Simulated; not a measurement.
Base system: GaN in the wurtzite structure (space group P6_3mc, No. 186; a = 3.218 Å, c = 5.243 Å).

The other end (x = 1) is AlN in the wurtzite structure (space group P6_3mc, No. 186): 10.65 Å³/atom, gap 4.03 eV.

Method: PBE (plane waves to 420 eV, PAW, scalar-relativistic without spin-orbit coupling).

For the base:

Band gap: 1.71 eV

Now apply this change: a fraction x = 0.167 of the Ga sites is given to Al, ordered in a cell of 12 atoms (starting symmetry P31m) and fully relaxed.

Tabulated Pauling electronegativity and covalent radius: Ga 1.81, 1.22 Å; Al 1.61, 1.21 Å.

Starting cell:

```yaml
crystal:
  lattice:
    - [0.00000, 0.00000, -5.21549]
    - [-4.80205, -2.77247, 0.00000]
    - [0.00000, 5.54493, 0.00000]
  atoms:
    - { symbol: Ga, position: [0.99904, 0.66667, 0.00000] }
    - { symbol: Ga, position: [0.99904, 0.00000, 0.66667] }
    - { symbol: Ga, position: [0.99904, 0.33333, 0.33333] }
    - { symbol: Ga, position: [0.49904, 0.00000, 0.33333] }
    - { symbol: Ga, position: [0.49904, 0.33333, 0.00000] }
    - { symbol: Al, position: [0.49904, 0.66667, 0.66667] }
    - { symbol: N, position: [0.37576, 0.66667, 0.00000] }
    - { symbol: N, position: [0.37576, 0.00000, 0.66667] }
    - { symbol: N, position: [0.37576, 0.33333, 0.33333] }
    - { symbol: N, position: [0.87576, 0.00000, 0.33333] }
    - { symbol: N, position: [0.87576, 0.33333, 0.00000] }
    - { symbol: N, position: [0.87576, 0.66667, 0.66667] }
```

### Question
What does the calculation give for the mean first-shell distances and band gap after the change?

### Answer
The mean first-shell distances comes out as Ga–N 1.970 Å, Al–N 1.906 Å; the band gap grows by 0.38 eV (1.71 eV → 2.09 eV).

Each cell is one ordered arrangement of few atoms, which overstates ordering effects compared with a random alloy. Stability against distortions was not tested.

The program is a first-principles code.
